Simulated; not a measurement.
```
ZnO
1.0
    0.00000     2.23433     2.33981
    2.23433     0.00000     2.33981
    2.23433     2.23433     0.00000
Zn O
1 1
Direct
  0.00000   0.00000   0.00000
  0.75000   0.75000   0.75000
```

Level of theory: r2SCAN with spin-orbit coupling, rigid bands (plane waves, PAW). Condition of this run: biaxial stress xx = yy = 2 GPa (compression positive) (the target of the relaxation). Cell: cell and atoms relaxed with r2SCAN, then loaded as said.

Predict the electron conductivity mass (n e² τ/σ) at 300 K, by direction if it differs.

0.193 (x), 0.193 (y), 0.21 (z) mₑ.

Predict the hole conductivity mass (n e² τ/σ) at 300 K, by direction if it differs.

1.44 (x), 1.44 (y), 1.60 (z) mₑ.

And the band gap?

1.08 eV at this level; semilocal functionals usually fall short of the measured gap.

Rigid bands, one relaxation time for all states, no polarons.

ZnO under load (space group I-4m2) is not the form stable at room temperature and pressure; it is a metastable, high-pressure, high- or low-temperature or hypothetical form.
